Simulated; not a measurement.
## InAs, response to strain

Consider InAs in the zinc blende structure (space group F-43m, No. 216; a = 6.187 Å). Axes: x, y, z lie along the cube axes.

Strains are applied to the cell and any free atomic positions relax; under biaxial strain the out-of-plane vector relaxes too; under stress the whole cell relaxes.

All numbers come from PBE, no spin-orbit coupling, earlier PAW set.

Candidates:
(a) biaxial strain −2.87 %, plane normal [111], relaxed out of plane
(b) uniaxial stress, 5 GPa tension along x
(c) biaxial strain −2.84 %, plane normal [110], relaxed out of plane

Notes on the quantities. energy relative to the base: free energy F.

Q: Order them by energy relative to the base, lowest first.

A: (c) biaxial strain −2.84 %, plane normal [110], relaxed out of plane (+15 meV/atom), (a) biaxial strain −2.87 %, plane normal [111], relaxed out of plane (+17 meV/atom), (b) uniaxial stress, 5 GPa tension along x (+42 meV/atom)

A case with no gap was solved on a k-mesh chosen for an insulator, which is coarse for it. Beyond what the load breaks, stability against distortions was not tested. The final runs are not spin-polarised.
